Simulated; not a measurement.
## MgTe, response to strain

Consider MgTe in the zinc blende structure (space group F-43m, No. 216; a = 6.4393 Å). Axes: x, y, z lie along the cube axes.

Strains are applied to the cell and any free atomic positions relax; under biaxial strain the out-of-plane vector relaxes too.

Computed with PBEsol, without spin-orbit coupling.

Candidates:
(a) biaxial strain +1.00 %, plane normal [001], relaxed out of plane
(b) biaxial strain −0.50 %, plane normal [001], relaxed out of plane
(c) biaxial strain +0.50 %, plane normal [001], relaxed out of plane

Q: Order them by out-of-plane strain, highest first.

A: (b) biaxial strain −0.50 %, plane normal [001], relaxed out of plane (+0.67 %), (c) biaxial strain +0.50 %, plane normal [001], relaxed out of plane (-0.72 %), (a) biaxial strain +1.00 %, plane normal [001], relaxed out of plane (-1.44 %)

Stability against distortions was not tested.
